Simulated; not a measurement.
A structure of Pt-slab on NbN(111), Nb-ended-slab (a run towards one local minimum of the spacing) (with Nb of the lower layer towards Pt of the upper; layers strained to one cell) off equilibrium:

```
CELL_PARAMETERS angstrom
      5.25692     0.00000     0.00000
     -2.62846     4.55263     0.00000
      0.00000     0.00000    34.99100
ATOMIC_POSITIONS crystal
  Nb 0.33333 0.33333 0.25721
  Nb 0.66667 0.00000 0.25721
  Nb 0.00000 0.66667 0.25721
  N  0.33333 0.00000 0.29359
  N  0.66667 0.66667 0.29359
  N  0.00000 0.33333 0.29359
  Nb 0.00000 0.00000 0.32997
  Nb 0.33333 0.66667 0.32997
  Nb 0.66667 0.33333 0.32997
  N  0.33333 0.33333 0.36636
  N  0.66667 0.00000 0.36636
  N  0.00000 0.66667 0.36636
  Nb 0.33333 0.00000 0.40274
  Nb 0.66667 0.66667 0.40274
  Nb 0.00000 0.33333 0.40274
  N  0.00000 0.00000 0.43912
  N  0.33333 0.66667 0.43912
  N  0.66667 0.33333 0.43912
  Nb 0.33333 0.33333 0.47551
  Nb 0.66667 0.00000 0.47551
  Nb 0.00000 0.66667 0.47551
  Pt 0.16667 0.33333 0.54825
  Pt 0.16667 0.83333 0.54825
  Pt 0.66667 0.33333 0.54825
  Pt 0.66667 0.83333 0.54825
  Pt 0.33333 0.66667 0.61310
  Pt 0.33333 0.16667 0.61310
  Pt 0.83333 0.66667 0.61310
  Pt 0.83333 0.16667 0.61310
  Pt 0.50000 0.50000 0.67794
  Pt 0.50000 0.00000 0.67794
  Pt 0.00000 0.50000 0.67794
  Pt 0.00000 0.00000 0.67794
  Pt 0.16667 0.33333 0.74279
  Pt 0.16667 0.83333 0.74279
  Pt 0.66667 0.33333 0.74279
  Pt 0.66667 0.83333 0.74279
```

Computed with PBE+D3(BJ) (plane waves to 420 eV, PAW). Spin–orbit coupling is left out; the runs are not spin-polarised. Its k-point mesh 7×7×1, Fermi–Dirac width 0.05 eV. A dipole correction is on.

Task: What forces act on the atoms (eV/Å, in the order given)?

Result: 
```tsv
atom	Fx	Fy	Fz
Nb1	-0.002	0.002	0.289
Nb2	0.000	-0.003	0.289
Nb3	0.003	0.001	0.289
N4	-0.004	-0.027	-0.986
N5	-0.022	0.017	-0.986
N6	0.025	0.011	-0.986
Nb7	0.000	0.000	0.473
Nb8	0.000	0.000	0.427
Nb9	0.000	0.000	0.352
N10	0.042	0.017	-0.054
N11	-0.036	0.028	-0.054
N12	-0.006	-0.045	-0.054
Nb13	0.004	0.024	-0.434
Nb14	0.019	-0.015	-0.434
Nb15	-0.023	-0.009	-0.434
N16	0.000	0.000	0.942
N17	0.000	0.000	0.915
N18	0.000	0.000	0.495
Nb19	0.301	0.047	1.231
Nb20	-0.192	0.237	1.231
Nb21	-0.110	-0.285	1.231
Pt22	-0.410	-0.035	-2.117
Pt23	0.175	0.373	-2.117
Pt24	0.000	0.000	-2.969
Pt25	0.235	-0.338	-2.117
Pt26	0.000	0.000	0.214
Pt27	-0.041	0.074	0.202
Pt28	0.085	-0.001	0.202
Pt29	-0.043	-0.073	0.202
Pt30	0.006	0.050	-0.152
Pt31	-0.046	-0.020	-0.152
Pt32	0.040	-0.030	-0.152
Pt33	0.000	0.000	-0.169
Pt34	0.026	0.012	1.352
Pt35	-0.002	-0.028	1.352
Pt36	0.000	0.000	1.331
Pt37	-0.023	0.016	1.352
```
